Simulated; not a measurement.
**Convergence test for MgSiN2 (Pna2_1, 16 atoms in the cell)**

```xyz
16
Lattice="5.2641 0.0000 0.0000 0.0000 6.4546 0.0000 0.0000 0.0000 4.9796" Properties=species:S:1:pos:R:3 pbc="T T T"
Mg     3.0707     5.6610     4.9160
Mg     2.1933     0.7937     2.4262
Mg     4.8254     2.4336     2.4262
Mg     0.4387     4.0210     4.9160
Si     0.3686     0.8097     0.0021
Si     4.8954     5.6449     2.4920
Si     2.2634     4.0370     2.4920
Si     3.0007     2.4176     0.0021
N      3.2085     5.4476     2.0472
N      2.0556     1.0070     4.5370
N      4.6877     2.2203     4.5370
N      0.5764     4.2343     2.0472
N      2.8866     2.6146     1.7292
N      2.3775     3.8400     4.2190
N      5.0096     5.8419     4.2190
N      0.2545     0.6127     1.7292
```

Computed with PBE0, PAW files made with PBE (plane waves).

The starting cell comes from a database of computed structures (which also holds hypothetical and non-ambient phases and stackings), without a prior relaxation at this level. Its lattice was rescaled by a random factor within 2.5 % of one. The program's pressure includes its estimate of the finite-basis (Pulay) stress.

Held fixed: basis.ecutwfc = 30.9 Ry; hamiltonian.xc = pbe0; hamiltonian.pseudopotentials = {kind: paw} (the program's default PAW files); scf.occupations.method = fixed.

ΔF is the free energy per atom less that of the last row (4 3 4).

The series runs over kpoints.mp_grid.grid = 1 1 1; 2 2 2; 3 2 3; 4 3 4.

### Question
From which setting on does the largest force stay within 0.01 eV/Å of the last one?

### Answer
From kpoints.mp_grid.grid = 2 2 2 on; the one before it is off by 0.89 eV/Å. The value it settles on is 0.050 eV/Å at this level of theory and with the other settings as held.

### Question
From which setting on does the pressure stay within 0.1 GPa of the last one?

### Answer
From kpoints.mp_grid.grid = 2 2 2 on; the one before it is off by 1.2 GPa. The value it settles on is -0.13 GPa at this level of theory and with the other settings as held.

```
kpoints.mp_grid.grid  ΔF (meV/atom)  pressure (GPa)  largest force (eV/Å)  gap on the mesh (eV)  k-points  iterations
--------------------  -------------  --------------  --------------------  --------------------  --------  ----------
1 1 1                          15.8           -1.37                 0.942                 6.923         1          15
2 2 2                          1.47           -0.18                 0.050                 6.291         8          17
3 2 3                          0.61           -0.14                 0.048                 6.469         8          17
4 3 4                          0.00           -0.13                 0.050                 6.339        18          18
```

Gaps are taken between levels on the mesh.

Keys are those of the program.
